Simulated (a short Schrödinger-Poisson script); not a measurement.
Stack: MOS inversion layer, ZrO2 on p-type Si(100), at 400 K.

From the gate side: 13.2 nm ZrO2; 250 nm Si, acceptors 2.9e18 cm⁻³.

The device is made up for the run: typed textbook-type constants, with dimensions and the other settings drawn at random. ZrO2: permittivity 25, conduction-band edge (eV) 1.45, gap (eV) 5.7, electron mass (mₑ) 0.3. Si: permittivity 11.7, conduction-band edge (eV) 0, gap (eV) 1.124, Nv at 300 K (cm⁻³) 3.1e19.

Channel valleys (confinement mass, in-plane density-of-states mass, number): Δ2 0.916, 0.19, 2; Δ4 0.19, 0.417, 4. At the gate the conduction-band edge of layer 1 lies 2.05 eV − eVg above the Fermi level of the channel; the field vanishes at the back. Gaps are held at their typed values at every temperature. Mesh 0.03 nm at interfaces.

Solved with a short Schrödinger-Poisson script written for these runs: 1D Poisson equation in equilibrium, electrons quantum, Hartree (BenDaniel-Duke, 12 states a valley, the channel's in-plane mass for all, wave functions ending at the dielectric), parabolic valleys, classical holes, full ionisation, no traps, pinning or gate leakage.

```csv
Vg (V),electrons (cm⁻²),C (μF/cm²),Δ2 E0 (meV from the Fermi level),Δ4 E0 (meV from the Fermi level)
1,1.30e9,0.406,296.0,398.2
1.1,9.94e9,0.414,225.1,330.7
1.2,6.96e10,0.526,157.2,266.1
1.3,3.19e11,0.825,103.6,215.7
1.4,8.19e11,1.07,69.5,184.6
1.5,1.47e12,1.19,47.3,165.3
1.6,2.21e12,1.26,31.1,152.1
1.7,2.98e12,1.31,18.4,142.2
1.8,3.79e12,1.33,7.7,134.4
1.9,4.61e12,1.35,-1.5,127.8
2,5.45e12,1.37,-9.9,122.2
2.1,6.30e12,1.38,-17.5,117.2
2.2,7.15e12,1.39,-24.6,112.8
2.3,8.02e12,1.40,-31.2,108.7
2.4,8.89e12,1.41,-37.6,105.0
2.5,9.76e12,1.41,-43.6,101.5
2.6,1.06e13,1.42,-49.5,98.2
```

Gate voltages with under 1e9 electrons/cm² are left out.

**Question.** At Vg = 2.6 V the lowest Δ2 subband lies at -49.5 meV from the Fermi level. How many electrons does it hold, and what share of all?

**Answer.** The two-dimensional density of states is g m/(πħ²) = 1.59e11 cm⁻² meV⁻¹ (both spins), kT = 34.5 meV, so n = D kT ln(1 + exp(−E/kT)) = 9.02e12 cm⁻², 0.85 of the 1.06e13 cm⁻² in all.

**Question.** Compare the slope of the sheet density between 2.4 and 2.6 V with the geometric capacitance of the layers between gate and channel.

**Answer.** q Δn/ΔV = 1.37 μF/cm²; ε0/Σ(t/ε) = 1.68 μF/cm². The ratio is 0.82: the channel acts as a further capacitance in series.
